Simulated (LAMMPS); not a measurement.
MD of HfO2 (fluorite) with 16 % of Hf sites Yb at zero pressure over temperature, 748 atoms (Hf216Yb40O492: one O vacancy for every two Yb balances the charge, which keeps the mean coordination of the cations below fluorite's 8); each row names its start. Enthalpies count from separate ions at rest, not from atoms or elements.

Level of theory: classical MD, Buckingham potential of Lewis and Catlow, J. Phys. C 18, 1149 (1985), first set, used with rigid ions (no shells), PPPM sums, short-range terms cut at 10 Å, modified for these runs by an r^-4 repulsive force inside the short-range force's maximum, run in LAMMPS.

| T (K), start | state | volume | enthalpy | first peak of g(r), Hf-O | coordination number of Hf by O |
|---|---|---|---|---|---|
| 1200, crystal | crystal in place, with slow or partial motion within 100 ps | 11.773 ± 0.002 Å³/atom | -35.3460 ± 0.0005 eV/atom | 2.15 Å, height 6.6 | 7.69 (counted to 3.26 Å) |
| 1500, crystal | crystal in place, with slow hops of O within 100 ps | 11.851 ± 0.002 Å³/atom | -35.2667 ± 0.0007 eV/atom | 2.15 Å, height 6.0 | 7.70 (counted to 3.26 Å) |
| 2000, crystal | crystal in place, with slow hops of O within 100 ps | 11.978 ± 0.002 Å³/atom | -35.130 ± 0.001 eV/atom | 2.13 Å, height 5.3 | 7.70 (counted to 3.30 Å) |
| 2500, crystal | superionic: O diffuses in a host lattice that stays in place | 12.115 ± 0.002 Å³/atom | -34.989 ± 0.002 eV/atom | 2.12 Å, height 4.9 | 7.68 (counted to 3.26 Å) |

Caution: the potential ionic pair potential lewis1985a is fitted to static crystal properties with a polarisable anion, which is rigid here.

Caution: the random arrangement on this lattice is imposed, and need not be a phase that exists in equilibrium.

Caution (row 2500, crystal): a run this short can hold a crystal over, or a liquid under, the potential's own melting point, which these runs don't give.

States go by the mean squared displacement: a species diffuses where it passes 1.5 Å², still rises and gives D over 1e-6 cm²/s; a crystal has left its structure where atoms lie 0.35 Å off their sites on average or a cubic box changes its shape by 3 %, or the axial ratios of another lie 8 % off the starting cell's, which the potential's own relaxation can also do.

The ± values are statistical; the model's systematic error is not in them. Nor is the scatter between random arrangements: each row has its own arrangement of Yb, which can shift the enthalpy by more than the ± values.
